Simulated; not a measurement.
Consider the following.

```yaml
crystal:
  lattice:
    - [5.32071, 0.00000, 0.00000]
    - [2.66035, 7.36300, 0.00000]
    - [0.00000, 0.00000, 5.40727]
  atoms:
    - { symbol: Si, position: [0.67812, 0.00000, 0.79477] }
    - { symbol: Si, position: [0.32188, 0.00000, 0.29477] }
    - { symbol: Bi, position: [0.93893, 0.67179, 0.25298] }
    - { symbol: Bi, position: [0.06107, 0.32821, 0.75298] }
    - { symbol: Bi, position: [0.61072, 0.32821, 0.25298] }
    - { symbol: Bi, position: [0.38928, 0.67179, 0.75298] }
    - { symbol: O, position: [0.75518, 0.50188, 0.01765] }
    - { symbol: O, position: [0.24482, 0.49812, 0.51765] }
    - { symbol: O, position: [0.25706, 0.49812, 0.01765] }
    - { symbol: O, position: [0.74294, 0.50188, 0.51765] }
    - { symbol: O, position: [0.91942, 0.81069, 0.81946] }
    - { symbol: O, position: [0.08058, 0.18931, 0.31946] }
    - { symbol: O, position: [0.73010, 0.18931, 0.81946] }
    - { symbol: O, position: [0.26990, 0.81069, 0.31946] }
    - { symbol: O, position: [0.46673, 0.00000, 0.02303] }
    - { symbol: O, position: [0.53327, 0.00000, 0.52303] }
```

No spin polarisation.

Computed with PBEsol (PAW; 420 eV plane waves; no spin-orbit coupling). Settings: 5×5×5 k-points, 0.05 eV Fermi–Dirac smearing.

Q: Predict the in-plane stress and band gap.

A: The mean in-plane stress (compression positive) comes out as +6.4 GPa and the band gap is 2.51 eV.

Spin-orbit coupling, missing from the scalar runs, can matter with Bi. The cells carry an imposed strain or load. No phonon test of stability was made. The cell was made from Bi₂SiO₅ (space group Cmc2_1, No. 36; a cell from a computed database, its experimental status unchecked) by this change: biaxial strain −2.92 %, plane normal [001], relaxed out of plane.
